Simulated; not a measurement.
Slabs of growing thickness of the unreconstructed (100) surface of fcc Cu, cut through 4 bonds a cell: one cell (area 6.588 Å²), one k-mesh (15x15x1), Fermi-Dirac smearing 0.1 eV, no spin, all atoms relaxed, both faces alike. ε = E − N × (-6625.06 eV), an offset taken to keep the numbers short.

The numbers are results of PBE (plane waves to 420 eV, PAW), not measurements.

```tsv
atoms N	ε (eV)	work function (eV)
4	0.768	4.52
5	0.636	4.49
6	0.531	4.53
7	0.413	4.54
8	0.298	4.54
9	0.180	4.54
11	?	4.53
```

Fit ε = 2Aγ + N δ to the rows given, find the surface energy γ and predict ε for the thickest slab.

Least squares gives δ = -0.1163 eV an atom and an intercept of 1.227 eV, so γ = 1.227/(2 × 6.588) eV/Å² × 16.02 = 1.49 J/m². For N = 11: 1.227 + 11 × (-0.1163) = -0.052 eV; the run gave -0.039 eV, 0.013 eV from the prediction. Against a separate bulk run in a cell laid along the same planes the thickest slab gives γ = 1.49 J/m².
